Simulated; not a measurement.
# Cd(S,Se): Cd₈S₇Se

A 16-atom cell of Cd(S,Se) started in the wurtzite structure, site fractions S 0.875, Se 0.125, short-range order -0.14 in the first shell of the mixed sites (0 is random, a negative value favours unlike neighbours), space group Pm at the end.

The mixing enthalpy is taken against the end members in the wurtzite type, relaxed in the same cell and mesh.

The numbers are results of PBE (plane waves to 420 eV, PAW), not measurements. Spin–orbit coupling is left out; PBE gaps are too small against experiment. Its k-point mesh 3×4×4, Fermi–Dirac width 0.01 eV.

```
Item                                                                                                    Value
----------------------------------------------------------  -------------------------------------------------
volume per atom                                                                                      26.47 Å³
Cd–S bonds                                                       2.570 Å on average, from 2.556 to 2.576 (28)
Cd–Se bonds                                                       2.665 Å on average, from 2.661 to 2.674 (4)
mixing enthalpy per site of the mixed sublattice                                                        4 meV
departure of the mean lattice parameter from Vegard's line  under 0.15 %, inside the noise of the relaxations
PBE gap over the mesh and listed points off it                                                        1.01 eV
```

```xyz
16
Lattice="8.4385 0.0000 0.0000 0.0000 7.3059 -0.0004 0.0000 -0.0004 6.8697" Properties=species:S:1:pos:R:3 pbc="T T T"
Cd     0.0000     2.4544     0.0178
Cd     4.2193     2.3488     0.0194
Cd     2.0477     6.1218     0.0175
Cd     6.3908     6.1218     0.0175
Cd     2.1015     1.2196     3.4462
Cd     6.3371     1.2196     3.4462
Cd     4.2193     4.8676     3.3300
Cd     0.0000     4.8692     3.4420
S      0.0000     2.4406     2.5926
S      4.2193     2.4035     2.5865
S      2.0891     6.1006     2.5838
S      6.3494     6.1006     2.5838
S      2.0827     1.2238     6.0196
S      6.3558     1.2238     6.0196
Se     4.2193     4.8632     6.0038
S      0.0000     4.8653     6.0129
```
